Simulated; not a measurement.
The starting structures come from a database of crystals and need not be the phases stable at ambient conditions.

Data:

```yaml
crystal:
  lattice:
    - [4.92779, 0.00000, 0.00000]
    - [0.00000, 6.41438, 0.00000]
    - [0.00000, 0.00000, 8.54838]
  atoms:
    - { symbol: Li, position: [0.00000, 0.50000, 0.00000] }
    - { symbol: Li, position: [0.50000, 0.00000, 0.00000] }
    - { symbol: Li, position: [0.50000, 0.00000, 0.50000] }
    - { symbol: Li, position: [0.00000, 0.50000, 0.50000] }
    - { symbol: Ta, position: [0.53779, 0.31283, 0.25000] }
    - { symbol: Ta, position: [0.46221, 0.68717, 0.75000] }
    - { symbol: Ta, position: [0.03779, 0.18717, 0.75000] }
    - { symbol: Ta, position: [0.96221, 0.81283, 0.25000] }
    - { symbol: O, position: [0.68792, 0.03406, 0.25000] }
    - { symbol: O, position: [0.31208, 0.96594, 0.75000] }
    - { symbol: O, position: [0.18792, 0.46594, 0.75000] }
    - { symbol: O, position: [0.81208, 0.53406, 0.25000] }
    - { symbol: O, position: [0.18197, 0.81795, 0.08047] }
    - { symbol: O, position: [0.81803, 0.18205, 0.91953] }
    - { symbol: O, position: [0.68197, 0.68205, 0.91953] }
    - { symbol: O, position: [0.31803, 0.31795, 0.08047] }
    - { symbol: O, position: [0.31803, 0.31795, 0.41953] }
    - { symbol: O, position: [0.68197, 0.68205, 0.58047] }
    - { symbol: O, position: [0.81803, 0.18205, 0.58047] }
    - { symbol: O, position: [0.18197, 0.81795, 0.41953] }
```

Space group of this cell: Pnma. The cell is taken as given; by PBEsol its mean pressure is -5.2 GPa.

All values below come from PBEsol (plane waves, PAW).

The current runs along the normal of the first two printed vectors; no spin-orbit coupling. Scaled by the factor s: both lengths across the current (ions clamped). Meshes 6×6×4 and 6×6 across the current in all rows.

| s | mean pressure (GPa) | band gap (eV) |
|---|---|---|
| 0.98 | 0.7 | 3.57 |
| 1.00 | -5.2 | 3.47 |
| 1.02 | -10.1 | ? |

Question: Take the slope of the band gap against ln s from the two given rows, extrapolate to s = 1.02, and say what the run there gives.

Answer: Slope = (3.57 − 3.47) / ln 0.98 = -4.95 eV. The line gives 3.47 + (-4.95) × ln 1.02 = 3.37 eV. The run gives 3.35 eV, slightly below the line: the gap falls a little faster on stretching than it rises on compression.
